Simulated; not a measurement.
L1₀ (CuAu-type) FePt, treated with BLYP (plane waves, PAW).

Run with plane-wave cutoff 520 eV, 20×20×16 k mesh (along the axes of the cell as run), Fermi–Dirac smearing 0.05 eV, spin-polarised with parallel moments, scalar-relativistic PAW data made under PBE.

The cell is scaled about its equilibrium volume.

Shape and atoms are relaxed at each volume.

| V (Å³/atom) | P (GPa) | moment (μB per cell of 2 atoms) |
|---|---|---|
| 14.196 | 7.75 | 3.26 |
| 14.491 | 3.65 | 3.29 |
| 14.787 | 0.00 | 3.32 |
| 15.083 | -3.22 | 3.35 |
| 15.379 | -6.06 | 3.38 |

Note: the bulk modulus comes from volumes at which shape and atoms were relaxed.
